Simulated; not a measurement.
## How the lattice parameter a of 2HA TaS2 (model structure) (like a known undistorted form, which takes a superstructure on cooling) moves with the method

No measured value is used here.

### Question
Put these levels in order of the lattice parameter a that they give for 2HA TaS2 (model structure) (like a known undistorted form, which takes a superstructure on cooling), smallest first: LDA, PBE, PBE-D4, PBEsol.

### Answer
LDA (3.270 Å), PBEsol (3.294 Å), PBE-D4 (3.312 Å), PBE (3.341 Å)

Density-functional levels without +SOC have no spin–orbit coupling. K meshes differ between the levels. The program's density-functional and Hartree–Fock values are scalar-relativistic unless marked +SOC, with PAW data made under PBE.

A model structure was made by putting elements into a prototype or built by hand; here it ended with the formula and space group of a phase in our tables.
